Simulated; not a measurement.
Take RbCl in the rock salt structure (space group Fm-3m, No. 225; a = 6.616 Å) as the base.

It is then changed as follows: full substitution Rb → K, then cell and atoms are relaxed.

Method: r2SCAN (PAW, no spin-orbit coupling).

Base, band edges from the VBM (valence, conduction): X -0.10, 6.67; W -0.24, 8.13; L -0.32, 8.16; Γ 0.00, 5.55; K -0.21, 7.41; U -0.21, 7.41 eV.

Give the band edges at the high-symmetry points of the new zone, measured from its valence-band maximum.


```
point  valence edge (eV)  conduction edge (eV)
-----  -----------------  --------------------
Γ                   0.00                  5.83
X                  -0.23                  7.02
U                  -0.29                  7.79
K                  -0.29                  7.79
L                  -0.32                  8.12
W                  -0.48                  8.58
```

The gap is 5.83 eV, direct at Γ.

No phonon test of stability was made.
